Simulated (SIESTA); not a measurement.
# Converging shifted k-point meshes: YZnCuP₂ (P3m1, 5 atoms in the cell)

```
YZnCuP2
1.0
    3.97527     0.00000     0.00000
   -1.98763     3.44268     0.00000
    0.00000     0.00000     6.56420
Y Zn Cu P
1 1 1 2
Cartesian
  0.00000   2.29512   6.51271
  0.00000   0.00000   2.47149
  1.98764   1.14756   4.19787
  1.98764   1.14756   1.68503
  0.00000   0.00000   4.87549
```

Method of the run: LDA PW92, numerical atomic orbitals DZP, PseudoDojo LDA standard norm-conserving potentials (rewritten from UPF to PSML) in SIESTA.

Base settings: XC.functional = LDA; XC.authors = PW92; potentials = PseudoDojo LDA standard; PAO.BasisSize = DZP; PAO.EnergyShift = 0.01 Ry; MeshCutoff = 400 Ry; kgrid.MonkhorstPack = 3 3 2; OccupationFunction = MP; OccupationMPOrder = 0; ElectronicTemperature = 100 meV.

Only quantities that move along the ladder and can be compared are tabulated.

The starting cell comes from a database of computed structures (which also holds hypothetical and non-ambient phases and stackings), without a prior relaxation at this level. Its lattice was rescaled by up to half a per cent. One atom was moved a little off its site on purpose. Spin polarisation is off. Values carry the incompleteness of an atom-centred basis. In the base run, with a pressure of about -8 GPa the cell is away from its equilibrium volume at this level.

Steps (kgrid.MonkhorstPack): 2 2 1 shifted by 0.5 0.5 0.5; 3 3 2 shifted by 0.5 0.5 0.5; 5 5 3 shifted by 0.5 0.5 0.5; 7 7 4 shifted by 0.5 0.5 0.5; 8 8 5 shifted by 0.5 0.5 0.5; 10 10 6 shifted by 0.5 0.5 0.5; 12 12 7 shifted by 0.5 0.5 0.5; 15 15 8 shifted by 0.5 0.5 0.5; 19 19 10 shifted by 0.5 0.5 0.5; 21 21 11 shifted by 0.5 0.5 0.5.

Task: What is the coarsest kgrid.MonkhorstPack that holds the pressure within 0.1 GPa of the last step, with all finer ones?

Result: 5 5 3 shifted by 0.5 0.5 0.5; the step before is off by 0.17 GPa.

Task: What is the coarsest kgrid.MonkhorstPack that holds the forces within 0.02 eV/Å of the last step, with all finer ones?

Result: 5 5 3 shifted by 0.5 0.5 0.5; the step before is off by 0.14 eV/Å.

Task: What is the coarsest kgrid.MonkhorstPack that holds the free energy within 2 meV/atom of the last step, with all finer ones?

Result: 7 7 4 shifted by 0.5 0.5 0.5; the step before is off by 2.8 meV/atom.

| kgrid.MonkhorstPack | free energy less the last step's (meV/atom) | pressure (GPa) | largest difference of a force vector from the last step's (eV/Å) |
|---|---|---|---|
| 2 2 1 shifted by 0.5 0.5 0.5 | -13.71 | -8.15 | 0.503 |
| 3 3 2 shifted by 0.5 0.5 0.5 | -20.45 | -8.17 | 0.144 |
| 5 5 3 shifted by 0.5 0.5 0.5 | -2.79 | -8.01 | 0.011 |
| 7 7 4 shifted by 0.5 0.5 0.5 | -0.62 | -7.99 | 0.009 |
| 8 8 5 shifted by 0.5 0.5 0.5 | -0.27 | -7.99 | 0.005 |
| 10 10 6 shifted by 0.5 0.5 0.5 | -0.07 | -7.99 | 0.005 |
| 12 12 7 shifted by 0.5 0.5 0.5 | 0.00 | -7.99 | 0.003 |
| 15 15 8 shifted by 0.5 0.5 0.5 | 0.00 | -7.99 | 0.001 |
| 19 19 10 shifted by 0.5 0.5 0.5 | 0.00 | -7.99 | 0.000 |
| 21 21 11 shifted by 0.5 0.5 0.5 | 0.00 | -7.99 | 0.000 |
